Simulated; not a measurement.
Reference: ZnSe (F-43m), r2SCAN with spin-orbit coupling, rigid bands (plane waves, PAW); axes and stresses refer to this cell.

```yaml
crystal:
  lattice:
    - [0.00000, 2.81670, 2.81670]
    - [2.81670, 0.00000, 2.81670]
    - [2.81670, 2.81670, 0.00000]
  atoms:
    - { symbol: Zn, position: [0.00000, 0.00000, 0.00000] }
    - { symbol: Se, position: [0.25000, 0.25000, 0.25000] }
```

The Seebeck coefficient, n-type 1e19 cm⁻³ is -83 μV/K and the electron conductivity mass is 0.135 mₑ. The Seebeck coefficient, p-type 1e19 cm⁻³ comes out as 301 μV/K.

Problem. Change: hydrostatic pressure of -0.8 GPa (compression positive). What happens to Seebeck coefficient, n-type 1e19 cm⁻³, electron conductivity mass, Seebeck coefficient, p-type 1e19 cm⁻³?

Solution. Seebeck coefficient, n-type 1e19 cm⁻³ moves little, to -82 μV/K; electron conductivity mass moves little, to 0.134 mₑ; Seebeck coefficient, p-type 1e19 cm⁻³ moves little, to 303 μV/K.

Masses are for dilute carriers at 300 K, harmonic means over directions unless an axis is named. Seebeck coefficients are for the stated density at 300 K, with one relaxation time for all states and whether or not that doping can be reached. Stresses and pressures are the targets of the relaxation.  The structure type is held under load, also where the real crystal would transform.
